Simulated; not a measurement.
A structure of InTe on CdI2 (CdI2 octahedral (1T); the planes next to the gap being I below and Te above; InTe a predicted or substrate-bound sheet, here free; layers strained to one cell) off equilibrium:

```
CELL_PARAMETERS angstrom
      4.24647     0.00000     0.00000
     -2.12323     3.67755     0.00000
      0.00000     0.00000    30.12000
ATOMIC_POSITIONS crystal
  I  0.66667 0.33333 0.29880
  Cd 0.00000 0.00000 0.35591
  I  0.33333 0.66667 0.41301
  Te 0.00000 0.00000 0.51594
  In 0.66667 0.33333 0.56175
  In 0.66667 0.33333 0.65538
  Te 0.00000 0.00000 0.70120
```

Computed with PBE (plane waves to 420 eV, PAW). No spin–orbit coupling. Its k-point mesh 9×9×1, Fermi–Dirac width 0.01 eV. A dipole correction is on.

Q: What forces act on the atoms (eV/Å, in the order given)?

A: 
```csv
atom,Fx,Fy,Fz
I1,0.000,0.000,-0.169
Cd2,0.000,0.000,-0.042
I3,0.000,0.000,-0.050
Te4,0.000,0.000,-0.231
In5,0.000,0.000,0.502
In6,0.000,0.000,-0.462
Te7,0.000,0.000,0.451
```
